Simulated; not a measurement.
Base system: a 16-atom supercell of SiC (space group P6_3mc, No. 186; a = 3.094 Å, c = 10.129 Å) at its relaxed geometry.

(Cell as relaxed with PBE.)

Levels (PAW): PBE (420 eV, scalar-relativistic without spin-orbit coupling); r2SCAN (500 eV, scalar-relativistic without spin-orbit coupling).

Each level relaxes its own structure, the cell of the perfect crystal included; the defect is then held at that level's own cell.

The change: one Si atom is replaced by C, atoms relaxed at fixed cell, starting from a slightly rattled geometry.

```json
[
 {"quantity": "pressure", "PBE": "-11.2 GPa", "r2SCAN": "…"},
 {"quantity": "largest displacement of a host atom from its site in the perfect cell", "PBE": "0.21 Å", "r2SCAN": "…"}
]
```

Task: What does r2SCAN give?

Result: 
- pressure, r2SCAN: -11.6 GPa
- largest displacement of a host atom from its site in the perfect cell, r2SCAN: 0.20 Å

PBE's pressure lies 0.4 GPa above r2SCAN's. Neither level is exact; r2SCAN is the comparison here, not a measurement.

The cell is small, so the values are those of an ordered compound at a high defect concentration; dilute-limit values will differ. C on a Si site (antisite) is isovalent and leaves no unpaired electron: the r2SCAN run, started with a moment on that atom, ended non-magnetic.
